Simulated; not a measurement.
## Step by step: energy of one form of Cr over another

We look at the energy of one form of Cr over another. The value is E(A) − E(B), in meV per atom.

A: Cr (diamond, Fd-3m), 2 atoms in the cell; this is a structure built by hand that this text hasn't matched to a measured one; spin state with PBE: moments up on 1 and down on 1 atoms, net moment 0.0 μB a cell.
```
Cr
1.0
    0.00000     2.54981     2.54981
    2.54981     0.00000     2.54981
    2.54981     2.54981     0.00000
Cr
2
Direct
  0.00000   0.00000   0.00000
  0.25000   0.25000   0.25000
```
Directions of the spins, in the order of the atoms (0 for none): - +.

B: Cr (bcc, Im-3m), 2 atoms in the cell; spin state with PBE: moments up on 1 and down on 1 atoms, net moment 0.0 μB a cell.
```xyz
2
Lattice="2.8639 0.0000 0.0000 0.0000 2.8639 0.0000 0.0000 0.0000 2.8639" Properties=species:S:1:pos:R:3 pbc="T T T"
Cr     0.0000     0.0000     0.0000
Cr     1.4320     1.4320     1.4320
```
Directions of the spins, in the order of the atoms (0 for none): + -.

Setting: static, neutral cells (PAW) whose structures were relaxed with PBE: B in the spin state shown, but A in a non-magnetic state. A's cell is thus not relaxed for its antiferromagnetic state, which leaves its energy somewhat too high. The program runs with its default PAW set. A dispersion term (D3(BJ), or D4 for r2SCAN) was computed beside these levels and is taken off wherever the name lacks it. No search over spin orders was made beyond those shown. No phonons were computed, so the higher form may be unstable once its symmetry is let go. A was started with parallel moments and ended antiferromagnetic, while B kept its antiferromagnetic start. Neither order need be the lowest, and part of the difference is magnetic.

Total energies of the cells in eV, at zero smearing width. They compare only within one column; the weights balance every element.

| cell | atoms | weight | PBE |
|---|---|---|---|
| A: Cr (diamond) | 2 | +1 | -6751.46726 |
| B: Cr (bcc) | 2 | −1 | -6755.49617 |

PBE: (-6751.46726) − (-6755.49617) = 4.029 eV; dividing by 2 atoms gives 2014 meV/atom.
